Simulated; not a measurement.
# The (001) surface of NbAs in its 1x1 cell (cut with top plane Nb, bottom plane As), outermost plane spacing 0.96 Å in the ideal cut

Level of theory: PBE (plane waves to 420 eV, PAW).

Model: 12-atom slab, As6Nb6, 15.7 Å thick at the start, 11x11x1 mesh, Fermi-Dirac 0.1 eV, dipole correction, all atoms relaxed; start symmetry kept, larger cells not searched; no spin, no spin-orbit, no U.

```yaml
surface energy (mean of two unlike faces): 1.95 J/m²
surface energy before relaxation (mean of two unlike faces): 2.01 J/m²
work_function_of_the_top_face: 3.89 eV
energy_released_by_relaxation: 0.095 eV
cost: roughly 8 core-minutes
```
